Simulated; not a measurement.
All values below come from PBE (plane waves to 420 eV, PAW).

Planar average of the electrostatic potential across the slab, in eV from the Fermi level, for H on the 1x1 (100) surface of rock-salt YN (cut with top plane N + Y), one in a 2x2 cell, started at the site 'top N':

(z (Å), V (eV)): (5.30, 2.11); (5.59, 2.11); (5.89, 2.11); (6.18, 2.10); (6.48, 2.09); (6.77, 2.07); (7.07, 2.03); (7.36, 1.95); (7.66, 1.79); (7.95, 1.49); (8.24, 0.89); (8.54, -0.34); (8.83, -3.40); (9.13, -9.28); (9.42, -15.46); (9.72, -17.22); (10.01, -13.14); (10.31, -6.21); (10.60, -1.85); (10.89, -1.11); (11.19, -3.36); (11.48, -9.37); (11.78, -15.72); (12.07, -17.41); (12.37, -13.30); (12.66, -6.73); (12.96, -2.50); (13.25, -1.51); (13.54, -2.98); (13.84, -7.42); (14.13, -13.69); (14.43, -17.64); (14.72, -15.89); (15.02, -9.37); (15.31, -3.36); (15.61, -1.54); (15.90, -2.67); (16.19, -7.09); (16.49, -13.55); (16.78, -17.60); (17.08, -16.06); (17.37, -9.82); (17.67, -3.80); (17.96, -1.27); (18.26, 0.03); (18.55, 0.80); (18.84, 1.15); (19.14, 1.32); (19.43, 1.41); (19.73, 1.45); (20.02, 1.48); (20.32, 1.49); (20.61, 1.50); (20.91, 1.50); (21.20, 1.50); (21.49, 1.50); (21.79, 1.50); (22.08, 1.50); (22.38, 1.50)

Slab: 33 atoms, 7.2 Å thick at the start under the adsorbate (thin: gaps and levels are the slab's own); k 3x3x1, smearing 0.01 eV, dipole-corrected; 16 atoms held, the rest relaxed; symmetry of the start imposed; spin-polarised, no spin-orbit, no U, no dispersion correction. The slab shows no gap on its mesh. The starting moment vanished. At the end it is bonded to one N, at 1.04 Å; the nearest Y atoms are 2.78 Å away. In PBE it is, or lies within 0.03 eV of, the lowest of the starts that converged.

Problem. The surface cell has an area of 48.14 Å². What dipole along the normal does the step between the two vacuum levels imply?

Solution. the top vacuum level lies 0.61 eV below the bottom one; p = −ε₀ A ΔV (ε₀ = 0.005526 e/(V·Å)) gives 0.16 e·Å a cell.
